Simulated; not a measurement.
Subject: the formation energy of GaN (CsCl type, Pm-3m) from the elements. Reaction: Ga (Cmce) + 1/2 N2 (gas) → GaN (CsCl type). A negative value means that the right-hand side lies lower. The value is per atom of the solid.

GaN (CsCl type, Pm-3m), 2 atoms in the cell; this is a structure built by hand that this text hasn't matched to a measured one; metallic (partly filled levels) with PBE, k-point mesh 14×14×14 on the run's own vectors.
```xyz
2
Lattice="2.7430 0.0000 0.0000 0.0000 2.7430 0.0000 0.0000 0.0000 2.7430" Properties=species:S:1:pos:R:3 pbc="T T T"
Ga     0.0000     0.0000     0.0000
N      1.3715     1.3715     1.3715
```

Ga (Cmce), 4 atoms in the cell, k-point mesh 16×16×14 on the run's own vectors. Conventional cell: a = 4.5914 Å, b = 7.7352 Å, c = 4.5770 Å, α = 90.00°, β = 90.00°, γ = 90.00°.

An isolated N2 molecule (singlet) in a box of 11 × 11 × 13 Å.

All numbers come from an electronic-structure code, plane waves with PAW, the program's default PAW set, cutoff 420 eV. The structures are at rest with PBE. Neutral cells; Fermi-Dirac smearing of at most 0.10 eV in the solids, energies taken to zero width. A dispersion term (D3(BJ), or D4 for r2SCAN) was computed beside these levels and is taken off wherever the name lacks it. Nuclei at rest; no vibrational terms.

Estimate the value that PBE returns for this input.

1.18 eV/atom, for Ga (Cmce) + 1/2 N2 (gas) → GaN (CsCl type).
